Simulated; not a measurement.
Take La$_{2}$O$_{3}$ (space group P-3m1, No. 164; a = 3.906 Å, c = 6.040 Å) as the base.

Modification: every O is replaced by Te; the structure is relaxed again.

Levels (PAW): PBEsol (420 eV, spin-orbit coupling left out); PBEsol+SOC (420 eV, spin-orbit coupling included).

The geometry is relaxed with PBEsol.

| Property | Value |
|---|---|
| PBEsol lowest conduction level above the VBM at special points | Γ 0.99 eV; M 1.00 eV; K 1.37 eV; A 1.38 eV |
| PBEsol hole mass | 0.21 mₑ along c, 0.26 mₑ across (at Γ) |
| PBEsol width of the top valence band | 1.04 eV |

Q: How does going to PBEsol+SOC change the lowest conduction level above the VBM at special points, hole mass and width of the top valence band?

A: The lowest conduction level above the VBM at special points becomes Γ 0.87 eV; M 0.89 eV; K 1.26 eV; A 1.24 eV (PBEsol: Γ 0.99 eV; M 1.00 eV; K 1.37 eV; A 1.38 eV); the hole mass changes from 0.21 mₑ along c, 0.26 mₑ across (at Γ) to 0.21 mₑ along c, 0.24 mₑ across (at Γ); the width of the top valence band shrinks by 0.15 eV, from 1.04 eV to 0.89 eV.

Single points use the geometry relaxed with PBEsol. Differences between runs with and without spin-orbit coupling are approximate. With Te present, leaving out spin-orbit coupling can change the band edges. The levels and masses belong to the bands next to the band gap. Masses are band curvatures over ±0.01 Å⁻¹ around the edge. Whether these cells are dynamically stable was not tested. As relaxed here, La2Te3 is a hypothetical phase, not in the database extracts checked.
